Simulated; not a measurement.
# A computed series for NbAs: point defects

Take a 16-atom supercell of NbAs (space group I4_1md, No. 109) at its relaxed geometry as the base.

```xyz
16
Lattice="-1.7197 1.7197 5.7965 6.8787 0.0000 0.0000 0.0000 6.8787 0.0000" Properties=species:S:1:pos:R:3 pbc="T T T"
Nb     1.7197     5.1590     5.7819
Nb     5.1590     5.1590     5.7819
Nb     1.7197     1.7197     5.7819
Nb     5.1590     1.7197     5.7819
Nb     0.0000     1.7197     2.8836
Nb     3.4393     1.7197     2.8836
Nb     0.0000     5.1590     2.8836
Nb     3.4393     5.1590     2.8836
As     0.0000     6.8787     4.8373
As     3.4393     6.8787     4.8373
As     0.0000     3.4393     4.8373
As     3.4393     3.4393     4.8373
As     1.7197     6.8787     1.9390
As     5.1590     6.8787     1.9390
As     1.7197     3.4393     1.9390
As     5.1590     3.4393     1.9390
```

One neutral defect a cell, atoms relaxed at fixed cell.

Method: DFT with PBEsol, PAW potentials and a 420 eV plane-wave cutoff, no spin-orbit coupling.

```csv
change,largest displacement of a host atom from its site in the perfect cell,pressure
perfect supercell,–,0.0 GPa
"Be on a Nb site, unshaken start",0.11 Å,-0.6 GPa
As on a Nb site (antisite),0.16 Å,4.0 GPa
As vacancy,0.04 Å,-3.5 GPa
```

The cell is small, so the values are those of an ordered compound at a high defect concentration; dilute-limit values will differ. The Be defect started unshaken, but its cell has no symmetry (P1) that would hold the atoms in place; the others started slightly shaken. The Be atom and the antisite As atom aren't counted as host atoms: both move much further from the Nb site than any host atom moves from its own. All final runs are without spin polarisation.
